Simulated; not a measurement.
## By hand: energy of configuration A over configuration B

We look at the energy of configuration A over configuration B. The value is E(A) − E(B).

A: a slab of BN (zinc blende, F-43m) cut along (110), 75 atoms, rectangular cell of 7.21 × 7.65 Å (55.2 Å²), symmetry P1 within 0.02 Å, 7.8 Å thick under 17 Å of vacuum, in-plane vectors held at the crystal's; planes from bottom to top: B6N6 × 6 | H | HO; added, foreign or displaced atoms, above the top plane: OH bound through O to 1 B at 1.41 Å; H bound to 1 N at 1.03 Å; spin state with PBE: run without spin.

B: a slab of BN (zinc blende, F-43m) cut along (110), 75 atoms, rectangular cell of 7.21 × 7.65 Å (55.2 Å²), symmetry Pm within 0.02 Å, 8.6 Å thick under 16 Å of vacuum, in-plane vectors held at the crystal's; planes from bottom to top: B6N6 × 6 | HO | H, its two faces unlike (dipole correction applied); added, foreign or displaced atoms, above the top plane: H2O bound through O to 1 B at 1.59 Å; spin state with PBE: run without spin.

The program with PAW potentials; structures come from PBE+D3(BJ) relaxations, nuclei static, no net charge. The program runs with its default PAW set. Other levels take these structures. The lattices are those relaxed with PBE+D3(BJ), so at other levels the solids can be strained, which adds to the spread. Both cells are relaxed on a coarser mesh till forces fall under 0.03 eV/Å; only B's start was prepared with the learned potential CHGNet. The PAW files were made for PBE and serve at the other functionals too. Space groups of crystals are read within 0.01 Å. Cell B has symmetry Pm within 0.02 Å and got no random move, so less symmetric positions, which may lie lower, weren't tried.

Total energies of the cells in eV, at zero smearing width. They compare only within one column; the weights balance every element.

```
cell                         atoms  weight    PBE+D3(BJ)           LDA
---------------------------  -----  ------  ------------  ------------
A: BN(110) slab with H + OH     75      +1  -20115.27659  -19517.32085
B: BN(110) slab with H2O        75      −1  -20114.37859  -19516.52013
```

PBE+D3(BJ): (-20115.27659) − (-20114.37859) = -0.898 eV.

LDA: (-19517.32085) − (-19516.52013) = -0.801 eV.
